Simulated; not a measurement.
**FePt, response to strain**

The parent structure is FePt (space group P4/mmm, No. 123; a = 2.731 Å, c = 3.763 Å; ferromagnetic; relaxed with 0.1 eV smearing). Axes: x, y, z lie along a, b, c of the conventional cell.

Strains are applied to the cell and any free atomic positions relax; under biaxial strain the out-of-plane vector relaxes too.

Calculations: DFT with PBE, PAW potentials and a 420 eV plane-wave cutoff, scalar-relativistic without spin-orbit coupling.

Notes on the quantities. pressure: mean of the normal stresses, compression positive.

| variant | pressure | volume per atom | largest site moment | space group |
|---|---|---|---|---|
| base | 0.0 GPa | 14.04 Å³ | 2.99 μB | P4/mmm (No. 123) |
| biaxial strain −2.46 %, plane normal [001], relaxed out of plane | 5.7 GPa | 13.68 Å³ | 2.91 μB | P4/mmm (No. 123) |
| biaxial strain +0.26 %, plane normal [001], relaxed out of plane | -0.5 GPa | 14.07 Å³ | 3.00 μB | P4/mmm (No. 123) |
| biaxial strain +1.63 %, plane normal [001], relaxed out of plane | -2.7 GPa | 14.25 Å³ | 3.04 μB | P4/mmm (No. 123) |
| biaxial strain +3.12 %, plane normal [001], relaxed out of plane | -4.7 GPa | 14.43 Å³ | 3.07 μB | P4/mmm (No. 123) |
| isotropic strain −2.60 % | 19.2 GPa | 12.97 Å³ | 2.82 μB | P4/mmm (No. 123) |
| isotropic strain +0.28 % | -1.6 GPa | 14.15 Å³ | 3.00 μB | P4/mmm (No. 123) |
| isotropic strain +1.18 % | -6.4 GPa | 14.54 Å³ | 3.05 μB | P4/mmm (No. 123) |
| uniaxial strain ε_yy = +2.56 % | (withheld) | 14.39 Å³ | 3.04 μB | Pmmm (No. 47) |
| tensor shear ε_xz = +0.96 % | 0.1 GPa | 14.03 Å³ | 2.99 μB | P2/m (No. 10) |

**Question.** Some entries are withheld; estimate them.

**Answer.** 
- uniaxial strain ε_yy = +2.56 %, pressure: -4.6 GPa

Only the ferromagnetic order, which is that of real L1₀ FePt, was run. Whether these cells are dynamically stable was not tested.
